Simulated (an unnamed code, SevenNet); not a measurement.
**How well does each level of theory give the lattice parameter c of rutile IrO₂?**

Reference value: 3.159 Å (measured, room temperature, no zero-point or thermal correction; as tabulated in Hiroi (2015), arXiv:1503.02262).

Q: What do SevenNet-0, LDA, PBE, PBEsol, PBE-D3(BJ), PBE-D4, rVV10, HSE06, PBE0 give, and how far is each from the reference?

A: 
```json
[
 {"level (code)": "SevenNet-0", "value (Å)": "3.185", "difference (%)": "+0.82"},
 {"level (code)": "LDA (unnamed code)", "value (Å)": "3.136", "difference (%)": "-0.73"},
 {"level (code)": "PBE (unnamed code)", "value (Å)": "3.180", "difference (%)": "+0.66"},
 {"level (code)": "PBEsol (unnamed code)", "value (Å)": "3.154", "difference (%)": "-0.16"},
 {"level (code)": "PBE-D3(BJ) (unnamed code)", "value (Å)": "3.172", "difference (%)": "+0.41"},
 {"level (code)": "PBE-D4 (unnamed code)", "value (Å)": "3.171", "difference (%)": "+0.38"},
 {"level (code)": "rVV10 (unnamed code)", "value (Å)": "3.215", "difference (%)": "+1.77"},
 {"level (code)": "HSE06 (unnamed code)", "value (Å)": "3.135", "difference (%)": "-0.76"},
 {"level (code)": "PBE0 (unnamed code)", "value (Å)": "3.138", "difference (%)": "-0.66"}
]
```

The reference is not for a static lattice or low temperature, so close values are not ranked against it. Off by more than 1.75 %, or 2.45 % on the side where a correction would as a rule narrow the miss (bounds picked here): rVV10 (+1.77 %).

The measured value isn't corrected to a static lattice, so vibrations enter the comparison. The crystal itself was run without spin with LDA, PBE, PBEsol, PBE-D3(BJ), PBE-D4, rVV10, HSE06, PBE0; a magnetic state was not tried in these runs. Density-functional levels without +SOC have no spin–orbit coupling. PBE-D3(BJ), PBE-D4, rVV10, HSE06, PBE0: the run has no spin polarisation, so it can have missed a magnetic state. Cutoffs and k meshes differ between the levels. The unnamed code's density-functional and Hartree–Fock values are scalar-relativistic unless marked +SOC, with PAW data made under PBE.

Machine-learned potentials (SevenNet-0) are trained on DFT data: a solid inside that data is no test of them.

Differences are worked out from the printed values.

The unnamed code is an electronic-structure program.
